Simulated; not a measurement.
**3C silicon carbide: the defect B on the Si site + 1 H**

The numbers are results of PBE, PAW (plane waves to 420 eV), not measurements. Details: 64-site cell; 2×2×2 shifted k-points; start: the Si site; H at the bond centre; not converged in cell size.

Neighbours after relaxation, in Å: of the B atom: H 1.57, C 1.65, C 1.65, C 1.65; of the H atom: C 1.10, B 1.57.

Formation energies E_f are those of the neutral cell. Chemical conditions: C-rich (Δμ(Si) = -0.41 eV, Δμ(H) = -0.32 eV, Δμ(B) = -0.13 eV, bounded by CH4 molecule, B4C (Cm); only phases computed here count, gases as isolated molecules at 0 K); Si-rich (Δμ(Si) = 0.00 eV, Δμ(H) = -0.22 eV, Δμ(B) = -0.024 eV, bounded by CH4 molecule, B4C (Cm); only phases computed here count, gases as isolated molecules at 0 K). Reference phases: B: alpha boron, H: H2 molecule in a box, Si: silicon.

```csv
charge,moment (μB),largest move off a lattice site (Å),"E_f, C-rich (eV)","E_f, Si-rich (eV)"
0,not spin-polarised,0.52,1.62,1.82
```

No other site or start that was run ended lower by more than 0.1 eV.
